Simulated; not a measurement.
N on the C site + N on the C site in diamond (start: the C site; C 1.55 Å away; 64-site cell, 2×2×2 shifted sampling). Computed with PBE, PAW (plane waves to 420 eV). Total energies of the localised charge states, counted from that of charge +1, and their image corrections (point charge with alignment); the host's valence-band maximum lies at 13.244 eV on the cells' energy zero and its gap is 4.13 eV.

| charge | moment (μB) | E − E(first) (eV) | correction (eV) |
|---|---|---|---|
| +1 | 1.0 | 0.000 | 0.383 |
| 0 | not spin-polarised | 14.489 | 0.000 |

Task: Derive the transition levels above the valence-band maximum and say which of them are thermodynamic.

Result: A level is the Fermi energy at which two charges have equal formation energy: ε(q/q′) = [E(q′) + corr(q′) − E(q) − corr(q)] / (q − q′) − E_VBM.
ε(+1/0) = [(14.489 + 0.000) − (0.000 + 0.383)] / 1 − 13.244 = 0.86 eV
Thermodynamic levels at least 0.1 eV inside the gap: (+1/0) at 0.86 eV. They hold to tenths of an eV in this cell. Only the charges listed were compared. The geometries come from one start. Flagged in the runs: a doubtful potential alignment.
